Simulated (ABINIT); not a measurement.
# ABINIT run on Cl (Cmce, 4 atoms in the cell): self-consistent single point

Level of theory: LDA (PW92), norm-conserving pseudopotentials (PseudoDojo nc-sr-04 LDA standard) (plane waves; ABINIT).

This input was run:

```
# Cl, PseudoDojo nc-sr-04 LDA standard
pp_dirpath "./"
pseudos "Cl.upf"
acell 3*1.0 Angstrom
rprim
         2.2395520000   -3.1193760000    0.0000000000
         2.2395520000    3.1193760000    0.0000000000
         0.0000000000    0.0000000000    8.2583480000
natom 4
ntypat 1
znucl 17
typat 1 1 1 1
xred
         0.8770000000    0.8770000000    0.8970000000
         0.6230000000    0.6230000000    0.3970000000
         0.3770000000    0.3770000000    0.6030000000
         0.1230000000    0.1230000000    0.1030000000
ecut 28 Ha
occopt 3
tsmear 0.05 eV
nband 19
kptopt 1
ngkpt 7 7 3
nshiftk 1
shiftk 0 0 0
nstep 50
tolvrs 1.0e-10
prtwf 0
prtden 0
```

The program printed (abridged):

```
 Symmetries : space group Cm c a (# 64); Bravais oC (1-face-center ortho.)

 -outvars: echo values of preprocessed input variables --------
            acell      1.8897261329E+00  1.8897261329E+00  1.8897261329E+00 Bohr
             ecut      2.80000000E+01 Hartree
              ixc       -1012
         kptrlatt        7    0    0      0    7    0      0    0    3
          kptrlen      4.68180481E+01
            natom           4
            nband          19
            ngfft          36      36      80
             nkpt          32
            nstep          50
             nsym           8
           ntypat           1
           occopt           3
            rprim      2.2395520000E+00 -3.1193760000E+00  0.0000000000E+00
                       2.2395520000E+00  3.1193760000E+00  0.0000000000E+00
                       0.0000000000E+00  0.0000000000E+00  8.2583480000E+00
          spgroup          64
           tolvrs      1.00000000E-10
           tsmear      1.83746627E-03 Hartree
            typat      1  1  1  1
             xred      8.7700000000E-01  8.7700000000E-01  8.9700000000E-01
                       6.2300000000E-01  6.2300000000E-01  3.9700000000E-01
                       3.7700000000E-01  3.7700000000E-01  6.0300000000E-01
                       1.2300000000E-01  1.2300000000E-01  1.0300000000E-01
            znucl       17.00000

== DATASET  1 ==================================================================

 Real(R)+Recip(G) space primitive vectors, cartesian coordinates (Bohr,Bohr^-1):
 R(1)=  4.2321399 -5.8947663  0.0000000  G(1)=  0.1181435 -0.0848210  0.0000000
 R(2)=  4.2321399  5.8947663  0.0000000  G(2)=  0.1181435  0.0848210  0.0000000
 R(3)=  0.0000000  0.0000000 15.6060160  G(3)=  0.0000000  0.0000000  0.0640779
 Unit cell volume ucvol=  7.7866142E+02 bohr^3
 Angles (23,13,12)=  9.00000000E+01  9.00000000E+01  1.08647184E+02 degrees

 getcut: wavevector=  0.0000  0.0000  0.0000  ngfft=  36  36  80
         ecut(hartree)=     28.000   => boxcut(ratio)=   2.08289

12 -1012 2 -1 1016                            pspcod,pspxc,lmax,lloc,mmax
     nproj     2     2     2

   9.95128561E+02                                ecore*ucvol(ha*bohr**3)

_setup2: Arith. and geom. avg. npw (full set) are    5510.796    5510.785

--- !BeginCycle
solver: {iscf: 7, nstep: 50, nline: 4, wfoptalg: 0, }
tolerances: {tolvrs: 1.00E-10, }
...

     iter   Etot(hartree)      deltaE(h)  residm     vres2
 ETOT  1  -65.556958752091    -6.556E+01 3.196E-02 2.425E+01
 ETOT  2  -65.585390398952    -2.843E-02 1.262E-02 2.600E+00
 ETOT  3  -65.585880931517    -4.905E-04 1.623E-03 1.717E-01
 ETOT  4  -65.585924304495    -4.337E-05 1.239E-03 3.591E-02
 ETOT  5  -65.585928413458    -4.109E-06 2.899E-04 8.079E-04
 ETOT  6  -65.585928495679    -8.222E-08 2.757E-04 3.291E-05
 ETOT  7  -65.585928498387    -2.707E-09 1.520E-04 1.237E-06
 ETOT  8  -65.585928498469    -8.218E-11 7.809E-05 1.293E-07
 ETOT  9  -65.585928498492    -2.268E-11 8.438E-05 2.272E-09
 ETOT 10  -65.585928498490     1.904E-12 4.817E-05 1.728E-10
 ETOT 11  -65.585928498491    -1.023E-12 4.217E-05 1.727E-12

 At SCF step   11       vres2   =  1.73E-12 < tolvrs=  1.00E-10 =>converged.

 Cartesian components of stress tensor (hartree/bohr^3)
  sigma(1 1)=  1.04766862E-04  sigma(3 2)=  0.00000000E+00
  sigma(2 2)=  4.09373983E-05  sigma(3 1)=  0.00000000E+00
  sigma(3 3)=  1.40828006E-04  sigma(2 1)=  0.00000000E+00

 ----iterations are completed or convergence reached----

 reduced coordinates (array xred) for    4 atoms
       0.877000000000      0.877000000000      0.897000000000
       0.623000000000      0.623000000000      0.397000000000
       0.377000000000      0.377000000000      0.603000000000
       0.123000000000      0.123000000000      0.103000000000
 cartesian forces (eV/Angstrom) at end:
    1      0.23431430215521     0.00000000000000     0.22450969397993
    2     -0.23431430215521     0.00000000000000     0.22450969397993
    3      0.23431430215521    -0.00000000000000    -0.22450969397993
    4     -0.23431430215521    -0.00000000000000    -0.22450969397993
 frms,max,avg= 1.8735687E-01 2.3431430E-01   0.000E+00  0.000E+00  0.000E+00 e/A
 length scales=  1.889726132886  1.889726132886  1.889726132886 bohr
              =  1.000000000000  1.000000000000  1.000000000000 angstroms
 Fermi (or HOMO) energy (hartree) =   0.00688   Average Vxc (hartree)=  -0.31052
 Eigenvalues (hartree) for nkpt=  32  k points:
 kpt#   1, nband= 19, wtk=  0.00680, kpt=  0.0000  0.0000  0.0000 (reduced coord)
  -0.64196   -0.63374   -0.49890   -0.47643   -0.23394   -0.19908   -0.12924   -0.12741
  -0.11266   -0.11195   -0.06208   -0.04707   -0.03920   -0.03538    0.04621    0.07171
   0.20115    0.21945    0.27234
      occupation numbers for kpt#   1
   2.00000    2.00000    2.00000    2.00000    2.00000    2.00000    2.00000    2.00000
   2.00000    2.00000    2.00000    2.00000    2.00000    2.00000    0.00000    0.00000
   0.00000    0.00000    0.00000
 prteigrs : prtvol=0 or 1, do not print more k-points.

--- !EnergyTerms
comment             : Components of total free energy in Hartree
kinetic             :  2.19886069860510E+01
hartree             :  1.23281466632059E+01
xc                  : -1.76350720129154E+01
Ewald energy        : -4.55183480904269E+01
psp_core            :  1.27799905192319E+00
local_psp           : -4.70499637795278E+01
non_local_psp       :  9.02270268320437E+00
internal            : -6.55859284984857E+01
'-kT*entropy'       : -4.98838428399447E-12
total_energy        : -6.55859284984906E+01
total_energy_eV     : -1.78468387618694E+03
band_energy         : -6.87744656301444E+00
...

-Cartesian components of stress tensor (GPa)         [Pressure= -2.8100E+00 GPa]
- sigma(1 1)=  3.08234699E+00  sigma(3 2)=  0.00000000E+00
- sigma(2 2)=  1.20441964E+00  sigma(3 1)=  0.00000000E+00
- sigma(3 3)=  4.14330229E+00  sigma(2 1)=  0.00000000E+00

 Calculation completed.
```

The run converged in 11 iterations.

The starting cell has typed, rounded lattice constants, without a prior relaxation at this level. Its lattice was rescaled by a random factor within 2.5 % of one.

Cost on one core of a shared machine: roughly 3 min.
